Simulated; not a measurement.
Starting geometry of a relaxation of a model of amorphous hafnium silicate (Hf$_{6}$Si$_{14}$O$_{40}$), as a machine-learned potential (CHGNet) left it. It is a model cell: composition and starting density were chosen by hand, and all elements were melted together.

```yaml
crystal:
  lattice:
    - [9.29554, 0.00000, 0.00000]
    - [0.00000, 9.29554, 0.00000]
    - [0.00000, 0.00000, 9.29554]
  atoms:
    - { symbol: Hf, position: [0.19456, 0.18878, 0.93405] }
    - { symbol: Hf, position: [0.94705, 0.70634, 0.47889] }
    - { symbol: Hf, position: [0.71712, 0.17825, 0.51427] }
    - { symbol: Hf, position: [0.21226, 0.99043, 0.42511] }
    - { symbol: Hf, position: [0.76586, 0.66474, 0.09875] }
    - { symbol: Hf, position: [0.81857, 0.12823, 0.97980] }
    - { symbol: Si, position: [0.95880, 0.36593, 0.49261] }
    - { symbol: Si, position: [0.29065, 0.31243, 0.24173] }
    - { symbol: Si, position: [0.98170, 0.01206, 0.72033] }
    - { symbol: Si, position: [0.61780, 0.35765, 0.21020] }
    - { symbol: Si, position: [0.24942, 0.62210, 0.94143] }
    - { symbol: Si, position: [0.41224, 0.43963, 0.74594] }
    - { symbol: Si, position: [0.84762, 0.93713, 0.29516] }
    - { symbol: Si, position: [0.48255, 0.97026, 0.64967] }
    - { symbol: Si, position: [0.22611, 0.50354, 0.49864] }
    - { symbol: Si, position: [0.75492, 0.78883, 0.73804] }
    - { symbol: Si, position: [0.46809, 0.98387, 0.96800] }
    - { symbol: Si, position: [0.97312, 0.46060, 0.96186] }
    - { symbol: Si, position: [0.31651, 0.78377, 0.12283] }
    - { symbol: Si, position: [0.74439, 0.47653, 0.72475] }
    - { symbol: O, position: [0.25272, 0.85575, 0.26211] }
    - { symbol: O, position: [0.76349, 0.63377, 0.64075] }
    - { symbol: O, position: [0.62643, 0.86626, 0.65762] }
    - { symbol: O, position: [0.26674, 0.17408, 0.34697] }
    - { symbol: O, position: [0.92016, 0.51254, 0.40476] }
    - { symbol: O, position: [0.97623, 0.28907, 0.93489] }
    - { symbol: O, position: [0.72057, 0.00939, 0.38620] }
    - { symbol: O, position: [0.53638, 0.13200, 0.61565] }
    - { symbol: O, position: [0.11565, 0.03814, 0.61778] }
    - { symbol: O, position: [0.45230, 0.31302, 0.17549] }
    - { symbol: O, position: [0.21467, 0.79395, 0.96957] }
    - { symbol: O, position: [0.37880, 0.91094, 0.52546] }
    - { symbol: O, position: [0.92048, 0.83950, 0.68253] }
    - { symbol: O, position: [0.74933, 0.77286, 0.90823] }
    - { symbol: O, position: [0.48113, 0.83994, 0.07486] }
    - { symbol: O, position: [0.24919, 0.45586, 0.33439] }
    - { symbol: O, position: [0.87465, 0.99296, 0.13456] }
    - { symbol: O, position: [0.11242, 0.53051, 0.88228] }
    - { symbol: O, position: [0.31144, 0.60431, 0.10846] }
    - { symbol: O, position: [0.73482, 0.27632, 0.10706] }
    - { symbol: O, position: [0.33713, 0.07548, 0.03833] }
    - { symbol: O, position: [0.32405, 0.30466, 0.81048] }
    - { symbol: O, position: [0.64629, 0.32673, 0.38016] }
    - { symbol: O, position: [0.82978, 0.10107, 0.71893] }
    - { symbol: O, position: [0.10997, 0.39316, 0.57615] }
    - { symbol: O, position: [0.62306, 0.05702, 0.94843] }
    - { symbol: O, position: [0.03081, 0.03280, 0.88811] }
    - { symbol: O, position: [0.63075, 0.52942, 0.16740] }
    - { symbol: O, position: [0.82112, 0.50570, 0.87791] }
    - { symbol: O, position: [0.37804, 0.48116, 0.57982] }
    - { symbol: O, position: [0.58681, 0.41669, 0.75314] }
    - { symbol: O, position: [0.99750, 0.90662, 0.38815] }
    - { symbol: O, position: [0.94408, 0.54943, 0.10844] }
    - { symbol: O, position: [0.80673, 0.76023, 0.29065] }
    - { symbol: O, position: [0.17846, 0.30699, 0.10722] }
    - { symbol: O, position: [0.40473, 0.95469, 0.80567] }
    - { symbol: O, position: [0.92951, 0.21216, 0.42434] }
    - { symbol: O, position: [0.38162, 0.58932, 0.83313] }
    - { symbol: O, position: [0.82878, 0.36431, 0.62341] }
    - { symbol: O, position: [0.15154, 0.66487, 0.51044] }
```

Calculation: PBE, scalar-relativistic without spin-orbit coupling (plane waves to 420 eV, PAW). Sampling: the zone centre alone; Fermi-Dirac width 0.02 eV; no spin polarisation. The cell may change its shape at fixed volume.

Neighbours within Hf-Hf 3.34 Å, Hf-Si 2.89 Å, Hf-O 2.66 Å, Si-Si 2.60 Å, Si-O 2.08 Å, O-O 1.58 Å count as bonded. Two cations that share two anions don't count as bonded, nor two that share one unless they lie closer than Hf-Hf 3.25 Å, Hf-Si 2.81 Å, Si-Si 2.38 Å.

Problem. What does the relaxation do?

Solution. The energy falls by 8 meV/atom in 26 steps, and the largest force component goes from 0.42 to 0.025 eV/Å. The calculation finished and met its thresholds. Stress components of up to 2.6 GPa stay. Mean coordination at one set of cut-offs (metal atoms count anions alone where O, N, F or Cl are present): Hf 5.50 to 5.67, Si 4.00 to 4.07, O 2.23 to 2.27.

Problem. How do the atoms move (Å, apart from the cell's own change and a common shift)?

Solution. 
```
atom     dx     dy     dz
----  -----  -----  -----
Si18   0.39  -0.31   0.29
O53    0.18  -0.36   0.28
O56   -0.17   0.37   0.01
Hf1    0.05  -0.13  -0.38
Hf5    0.19  -0.32   0.03
O55   -0.05   0.17  -0.30
O49    0.10  -0.09   0.27
O23   -0.11  -0.02   0.24
O24   -0.14   0.03  -0.21
Si20   0.11   0.02   0.21
O26    0.08  -0.11  -0.20
O22    0.09   0.01   0.22
O34    0.10  -0.04   0.20
O25   -0.16   0.04   0.14
O21   -0.14   0.11  -0.12
O37    0.13   0.14   0.05
O41   -0.05   0.18   0.07
Si8   -0.08   0.01  -0.17
O31   -0.08  -0.02  -0.16
O36   -0.10  -0.07  -0.13
O35   -0.12   0.11  -0.08
Si16   0.01  -0.02   0.17
Hf4   -0.08   0.10  -0.11
Si19  -0.10   0.08  -0.11
O39    0.06   0.15   0.00
O54    0.12   0.04  -0.10
O30   -0.05   0.07  -0.13
Si17  -0.04   0.14   0.06
O59    0.04   0.01   0.15
O60   -0.04  -0.14  -0.04
O52   -0.02  -0.02   0.14
O50    0.06  -0.06  -0.11
O51    0.07   0.05   0.11
O32   -0.03   0.12  -0.04
Si15  -0.01  -0.10  -0.09
O42    0.06   0.03  -0.11
O57   -0.01   0.12   0.02
O43   -0.10  -0.04  -0.02
O29    0.00   0.09   0.04
O58   -0.04  -0.04  -0.08
Si14  -0.04   0.09   0.01
Si7   -0.06   0.04   0.07
O47    0.03  -0.09   0.02
O38   -0.01   0.02   0.09
Si9   -0.02  -0.08   0.00
O45    0.05  -0.06  -0.04
Hf2   -0.05  -0.02   0.06
O44   -0.05  -0.06   0.00
O46    0.01  -0.05   0.06
Si12   0.05   0.01  -0.05
Si10  -0.04   0.01  -0.05
O40   -0.02  -0.02  -0.05
O28   -0.01  -0.02  -0.05
O48   -0.01  -0.05   0.02
O33   -0.03   0.01   0.04
Si13   0.03  -0.03  -0.03
Hf3    0.02  -0.01  -0.04
Hf6    0.01   0.01  -0.04
Si11  -0.01   0.02  -0.02
O27    0.02   0.00   0.01
```
